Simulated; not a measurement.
Substrate model: beta-cristobalite SiO2(111) with single silanols, 2x2 cell, lowest Si atoms H-capped and held; cell 10.3 x 10.3 Å at 60°; in-plane lattice constant set by hand; about 7 Å thick over the host's atoms, 24 atoms held. These are PBE-D3(BJ) (plane waves to 420 eV, PAW) values and carry that method's errors. Sampling: 1x1x1 k points. The slab states were run without spin polarisation. Results hold for this slab, coverage and mesh. Energies are static: no zero-point or thermal part. Each state was relaxed from one prepared geometry.

End state of this step: SiH2Cl2 exchanges its H ligand with the surface O-H group. Atoms near the product:

```csv
atom,x (Å),y (Å),z (Å)
Si(4),7.456,-4.399,7.644
Si(8),5.150,0.088,7.632
O(27),8.541,-3.284,7.151
O(28),5.983,-3.720,7.490
O(34),6.622,0.780,7.516
O(48),9.984,-0.327,9.177
H(49),9.528,0.343,9.713
H(51),7.161,-1.880,10.114
O(52),7.721,-4.849,9.193
H(53),7.714,-4.134,9.848
O(54),4.953,-0.217,9.229
H(55),4.046,-0.362,9.534
Si(a0),6.861,3.318,10.335
Cl(a1),6.366,4.613,11.838
Cl(a2),8.126,1.884,11.114
H(a3),7.900,-1.860,9.962
H(a4),5.638,2.657,9.837
```

Task: What energy does it take to move H2 into the gas, one a cell, with the surface relaxed behind it, and what are its closest contacts before it leaves?

Result: 0.13 eV. Its closest contacts to the rest of the cell: H(a3)...H(53) 2.28 Å, H(51)...H(53) 2.34 Å, H(a3)...O(48) 2.70 Å.

The cristobalite slab is an idealised model of a hydroxylated silica surface, not a relaxed bulk phase.
